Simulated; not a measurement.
Starting structure for Y on the 1x1 (100) surface of rock-salt TaC (cut with top plane C + Ta), one in a 2x2 cell, started at the site 'top C'.

```xyz
33
Lattice="6.3295 0.0000 0.0000 0.0000 6.3295 0.0000 0.0000 0.0000 26.0000" Properties=species:S:1:pos:R:3 pbc="T T T"
C      0.0000     0.0000     9.5911
C      0.0000     3.1647     9.5911
C      3.1647     0.0000     9.5911
C      3.1647     3.1647     9.5911
Ta     1.5824     1.5824     9.7813
Ta     1.5824     4.7471     9.7813
Ta     4.7471     1.5824     9.7813
Ta     4.7471     4.7471     9.7813
C      1.5824     1.5824    11.8334
C      1.5824     4.7471    11.8334
C      4.7471     1.5824    11.8334
C      4.7471     4.7471    11.8334
Ta     0.0000     0.0000    11.9516
Ta     0.0000     3.1647    11.9516
Ta     3.1647     0.0000    11.9516
Ta     3.1647     3.1647    11.9516
C      0.0000     0.0000    14.1666
C      0.0000     3.1647    14.1666
C      3.1647     0.0000    14.1666
C      3.1647     3.1647    14.1666
Ta     1.5824     1.5824    14.0484
Ta     1.5824     4.7471    14.0484
Ta     4.7471     1.5824    14.0484
Ta     4.7471     4.7471    14.0484
C      1.5824     1.5824    16.4089
C      1.5824     4.7471    16.4089
C      4.7471     1.5824    16.4089
C      4.7471     4.7471    16.4089
Ta     0.0000     0.0000    16.2187
Ta     0.0000     3.1647    16.2187
Ta     3.1647     0.0000    16.2187
Ta     3.1647     3.1647    16.2187
Y      1.5824     1.5824    19.1689
```

Calculation: PBE (plane waves to 420 eV, PAW).

Model: 33-atom slab, 6.8 Å thick at the start under the adsorbate (thin: gaps and levels are the slab's own), 5x5x1 mesh, Fermi-Dirac 0.1 eV, dipole correction, 16 atoms held, the rest relaxed; start symmetry kept, larger cells not searched; no spin, no spin-orbit, no U, no dispersion correction. Held atoms (counted from 1): 1, 2, 3, 4, 5, 6, 7, 8, 9, 10, 11, 12, 13, 14, 15, 16.

Which atoms move most when this structure relaxes, how far, and what energy is gained?

the energy falls by 0.89 eV. At the end it is bonded to the C below it (2.26 Å), with four surface Ta further off at 3.29 Å. In PBE it is, or lies within 0.03 eV of, the lowest of the starts that converged. Moves over a fifth of the largest (Å, atoms counted from 1):

```
atom    Δx    Δy     Δz
----  ----  ----  -----
Y33   0.00  0.00  -0.52
Ta21  0.00  0.00   0.11
```

Path of the relaxation:

```
step  E − E_final (eV)  largest force component (eV/Å)
----  ----------------  ------------------------------
1                0.886                           2.090
2                0.375                           1.806
3                0.065                           0.732
4                0.019                           0.583
5                0.002                           0.146
6                0.001                           0.058
7                0.000                           0.005
```
